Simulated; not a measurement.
Computed with PBE (plane waves to 420 eV, PAW).

Planar average of the electrostatic potential across the slab, in eV from the Fermi level, for H on the 1x1 (0001) surface of WC-type WN (cut with top plane W), one in a 1x1 cell, started at the site 'bridge W-W (span 2.9 Å)':

| z (Å) | V (eV) |
|---|---|
| 5.25 | 5.19 |
| 5.54 | 5.19 |
| 5.83 | 5.18 |
| 6.12 | 5.18 |
| 6.42 | 5.17 |
| 6.71 | 5.15 |
| 7.00 | 5.10 |
| 7.29 | 4.99 |
| 7.58 | 4.78 |
| 7.87 | 4.34 |
| 8.17 | 3.44 |
| 8.46 | 1.65 |
| 8.75 | -1.96 |
| 9.04 | -9.10 |
| 9.33 | -17.12 |
| 9.62 | -21.76 |
| 9.92 | -21.01 |
| 10.21 | -15.53 |
| 10.50 | -9.34 |
| 10.79 | -9.13 |
| 11.08 | -11.03 |
| 11.37 | -10.03 |
| 11.67 | -8.91 |
| 11.96 | -13.98 |
| 12.25 | -20.74 |
| 12.54 | -23.59 |
| 12.83 | -21.13 |
| 13.12 | -14.54 |
| 13.42 | -8.86 |
| 13.71 | -9.72 |
| 14.00 | -11.34 |
| 14.29 | -9.81 |
| 14.58 | -9.00 |
| 14.87 | -14.68 |
| 15.17 | -21.23 |
| 15.46 | -23.62 |
| 15.75 | -20.73 |
| 16.04 | -13.96 |
| 16.33 | -9.12 |
| 16.62 | -10.25 |
| 16.92 | -11.03 |
| 17.21 | -9.08 |
| 17.50 | -9.75 |
| 17.79 | -16.29 |
| 18.08 | -21.69 |
| 18.37 | -22.27 |
| 18.67 | -17.71 |
| 18.96 | -10.24 |
| 19.25 | -5.41 |
| 19.54 | -2.08 |
| 19.83 | 1.74 |
| 20.12 | 3.26 |
| 20.42 | 3.92 |
| 20.71 | 4.21 |
| 21.00 | 4.33 |
| 21.29 | 4.39 |
| 21.58 | 4.41 |
| 21.87 | 4.42 |
| 22.17 | 4.43 |
| 22.46 | 4.43 |
| 22.75 | 4.43 |
| 23.04 | 4.43 |
| 23.33 | 4.43 |
| 23.62 | 4.43 |

Slab: 8 atoms, 8.6 Å thick at the start under the adsorbate (thin: gaps and levels are the slab's own); k 12x12x1, smearing 0.1 eV, dipole-corrected; 3 atoms held, the rest relaxed; symmetry of the start imposed; no spin, no spin-orbit, no U, no dispersion correction. In the relaxation H slid 0.8 Å sideways off the bridge into a threefold hollow, where it is bonded to W. In PBE it is, or lies within 0.03 eV of, the lowest of the starts that converged.

Task: The surface cell has an area of 7.12 Å². What dipole along the normal does the step between the two vacuum levels imply?

Result: the top vacuum level lies 0.76 eV below the bottom one; p = −ε₀ A ΔV (ε₀ = 0.005526 e/(V·Å)) gives 0.03 e·Å a cell.
